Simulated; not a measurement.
Cubic perovskite TlCdF3, treated with PBEsol+SOC (PAW).

Numerical settings: plane-wave cutoff 520 eV, 8×8×8 k mesh, Fermi–Dirac smearing 0.01 eV, PAW data made under PBE.

Results at a series of volumes:

| V (Å³/atom) | E − E_lowest (meV/atom) | P (GPa) |
|---|---|---|
| 15.980 | 14.52 | 4.85 |
| 16.320 | 6.19 | 3.04 |
| 16.660 | 1.48 | 1.43 |
| 17.000 | 0.00 | 0.00 |
| 17.340 | 1.37 | -1.27 |
| 17.680 | 5.28 | -2.39 |
| 18.020 | 11.43 | -3.39 |

**Question.** Estimate the bulk modulus from the pressures at 16.660 and 17.340 Å³/atom, and compare it with a fit to all energies.

**Answer.** B = −V dP/dV. Between V = 16.660 and 17.340 Å³/atom, dP/dV = (-1.27 − (1.43))/(17.340 − 16.660) = -3.97 GPa per Å³/atom; at the midpoint 17.000 Å³/atom this gives B ≈ 67.5 GPa. The third-order Birch–Murnaghan fit gives V0 = 17.000 Å³/atom, B0 = 67.2 GPa, B′ = 5.0, which lies within 1 % of that estimate.

Measured, for comparison: equilibrium volume per atom 17.04 Å³/atom (temperature not stated, no zero-point or thermal correction, from a published cell, temperature and pressure not stated; as tabulated in Moreira and Dias (2007), arXiv:cond-mat/0703451). Computed less measured: equilibrium volume per atom -0.2 %. A static lattice is as a rule a little smaller and stiffer than an uncorrected measurement, which can account for part of this in the equilibrium volume per atom.

Note: the relaxation could not lower the start's symmetry, so the cell can be a saddle point above a distorted one.

Computed values are for the static lattice.

It cost roughly 7 core-minutes of CPU time.
